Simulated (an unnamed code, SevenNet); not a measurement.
**Ladder of methods for the bulk modulus B0 of A15 V3Si (cubic form, which distorts at low temperature)**

Reference value: 171 GPa (measured, 300 K, not corrected to a static lattice, sources range from 171 to 176; as tabulated in Lu and Klein (1997), arXiv:cond-mat/9704251).

```json
[
 {"level (code)": "SevenNet-l3i5 (SevenNet)", "value (GPa)": "178", "cell (Å³/atom)": "13.04", "difference (%)": "+4.1"},
 {"level (code)": "LDA (unnamed code)", "value (GPa)": "219", "cell (Å³/atom)": "12.22", "difference (%)": "+28"},
 {"level (code)": "PBE (unnamed code)", "value (GPa)": "192", "cell (Å³/atom)": "12.99", "difference (%)": "+12.3"},
 {"level (code)": "HSE06 (unnamed code)", "value (GPa)": "214", "cell (Å³/atom)": "12.66", "difference (%)": "+25"},
 {"level (code)": "PBE0 (unnamed code)", "value (GPa)": "216", "cell (Å³/atom)": "12.69", "difference (%)": "+26"}
]
```

The reference is not for a static lattice or low temperature, so close values are not ranked against it. Off by more than 20 % (a bound picked here): LDA (+28 %), HSE06 (+25 %), PBE0 (+26 %).

The measured value isn't corrected to a static lattice, so vibrations enter the comparison. A static lattice is as a rule stiffer than a warm one, by over a tenth in soft solids. The crystal itself was run without spin with LDA, PBE, HSE06, PBE0. LDA, PBE, HSE06, PBE0: symmetry holds this phase in the static calculation, where it need not be a minimum. HSE06, PBE0: the run has no spin polarisation, so it can have missed a magnetic state. Each level is taken at its own relaxed cell. Cutoffs and k meshes differ between the levels: HSE06 and PBE0 ran on a coarse 6×6×6 mesh, LDA and PBE on 12×12×12. PBE0's energies scatter about their fitted curve, and a fit of its pressures gives 214 GPa at 12.66 Å³/atom instead, so the small differences between PBE0 and HSE06 in the table mean nothing. The unnamed code's density-functional and Hartree–Fock values are scalar-relativistic unless marked +SOC, with PAW data made under PBE.

Machine-learned potentials (SevenNet-l3i5) are trained on DFT data, which may include these solids.

Differences are worked out from the printed values.

The unnamed code is a first-principles code.
